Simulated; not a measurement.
## Band gap (eV)

Cell A: HfO2 (P4₂/nmc), 6 atoms in the cell, k-point mesh 10×10×8 on the run's own vectors. Conventional cell: a = b = 3.604 Å, c = 5.264 Å, α = β = γ = 90.00°.

Cell B: HfO2 (Pca2₁), 12 atoms in the cell, k-point mesh 8×8×8 on the run's own vectors. Conventional cell: a = 5.2936 Å, b = 5.0691 Å, c = 5.1011 Å, α = β = γ = 90.00°.

Computed with an electronic-structure code (plane waves, PAW), the program's default PAW set, cutoff 420 eV, 500 eV for r2SCAN. The structures are at rest with PBE; other levels are single points on them. HSE06 runs on coarser k-point meshes, its gaps mended by the PBE difference between the two meshes. Neutral cells; Fermi-Dirac smearing of at most 0.05 eV in the solids, energies taken to zero width. The lattices are those relaxed with PBE, so at other levels the solids can be strained, which adds to the spread. The structures are the rest points that the relaxations reached, not proven lowest. The runs are scalar-relativistic, without spin-orbit coupling. A dispersion term ran beside these levels; it doesn't touch the electrons. Gaps are highest filled to lowest empty Kohn-Sham level on the run's k-point mesh, states of defects and surfaces included; edges off the mesh make the true gap smaller, and under 0.08 eV counts as none.

```
cell              PBE           r2SCAN  HSE06
----  ---------------  ---------------  -----
A     4.67 (indirect)  5.20 (indirect)   6.31
B     4.37 (indirect)  4.88 (indirect)      …
```

Question: Complete the blanks.

Answer: 
- B, HSE06: 6.02

The program is a first-principles code.
